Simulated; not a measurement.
Worked sum: formation energy of RbCaH3 (Imma) from the elements

Subject: the formation energy of RbCaH3 (Imma) from the elements. Reaction: Rb (bcc) + Ca (fcc) + 3/2 H2 (gas) → RbCaH3 (Imma). The sign is products less reactants. The value is per atom of the solid.

RbCaH3 (Imma), 20 atoms in the cell; this is a structure built by hand as a distorted perovskite, that this text hasn't matched to a measured one. Its cell relaxed to nearly the shape of the cubic perovskite's (a ≈ c ≈ b/√2), so the label Imma doesn't show a distinct orthorhombic phase; the calculation itself lists the space group as Pnma (no. 62), and such labels hang on tiny displacements here. Conventional cell: a = 6.4171 Å, b = 9.0744 Å, c = 6.4128 Å, α = 90.00°, β = 90.00°, γ = 90.00°.

The program with PAW potentials; structures come from PBE relaxations, nuclei static, no net charge. The program runs with its default PAW set. Larger cells are relaxed on a coarser mesh till forces fall under 0.03 eV/Å, which some starts already meet. A dispersion term (D3(BJ), or D4 for r2SCAN) was computed beside these levels and is taken off wherever the name lacks it.

Total energies of the cells in eV, at zero smearing width. They compare only within one column; the weights balance every element.

| cell | atoms | weight | PBE |
|---|---|---|---|
| RbCaH3 (Imma) | 20 | +1 | -20534.99834 |
| Rb (bcc) | 1 | −4 | -3267.34951 |
| Ca (fcc) | 1 | −4 | -1816.86108 |
| H2 (gas) | 2 | −6 | -31.74439 |

PBE: (-20534.99834) − 4 × (-3267.34951) − 4 × (-1816.86108) − 6 × (-31.74439) = -7.690 eV; dividing by 20 atoms gives -0.38 eV/atom.

What follows from the PBE value: A formula unit of RbCaH3 has 5 atoms, so it forms with -0.3845 × 5 = -1.923 eV, or -185.5 kJ/mol at 96.485 kJ/mol per eV.
